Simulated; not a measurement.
Start of a relaxation of (Sc,Y)Si alloy cell ScYSi2 (CrB type start), prepared with a machine-learned potential:

```
CELL_PARAMETERS angstrom
     -2.04700     5.19086    -3.80334
      2.04700    -5.19086    -3.80334
     -6.14099    -5.19086     0.00000
ATOMIC_POSITIONS crystal
  Y  0.36036 0.88964 0.17643
  Y  0.86036 0.38964 0.17643
  Y  0.11036 0.13964 0.67643
  Y  0.61036 0.63964 0.67643
  Sc 0.39506 0.35494 0.31996
  Sc 0.89506 0.85494 0.31996
  Sc 0.14506 0.60494 0.81996
  Sc 0.64506 0.10494 0.81996
  Si 0.56584 0.68416 0.03944
  Si 0.06584 0.18416 0.03944
  Si 0.31584 0.93416 0.53944
  Si 0.81584 0.43416 0.53944
  Si 0.17874 0.57126 0.46418
  Si 0.67874 0.07126 0.46417
  Si 0.92874 0.82126 0.96418
  Si 0.42874 0.32126 0.96418
```

Calculation: PBE (plane waves to 420 eV, PAW). Scalar-relativistic, without spin–orbit coupling. Its k-point mesh 5×5×4, Fermi–Dirac width 0.05 eV.

Held fixed: nothing of the cell; free forces relaxed under 0.03 eV/Å.

### Question
What does it relax into, and how much energy is released?

### Answer
The energy falls by 0.129 eV, and the end has space group Amm2, which the start had and the run cannot lower.

```
CELL_PARAMETERS angstrom
     -2.07600     5.13434    -3.75838
      2.07600    -5.13434    -3.75838
     -6.22346    -5.13256     0.00000
ATOMIC_POSITIONS crystal
  Y  0.35596 0.89404 0.17925
  Y  0.85596 0.39404 0.17925
  Y  0.10596 0.14404 0.67925
  Y  0.60596 0.64404 0.67925
  Sc 0.39637 0.35363 0.31917
  Sc 0.89637 0.85363 0.31917
  Sc 0.14637 0.60363 0.81917
  Sc 0.64637 0.10363 0.81917
  Si 0.56533 0.68467 0.03988
  Si 0.06533 0.18467 0.03988
  Si 0.31533 0.93467 0.53988
  Si 0.81533 0.43467 0.53988
  Si 0.18233 0.56767 0.46170
  Si 0.68233 0.06767 0.46170
  Si 0.93233 0.81767 0.96170
  Si 0.43233 0.31767 0.96170
```
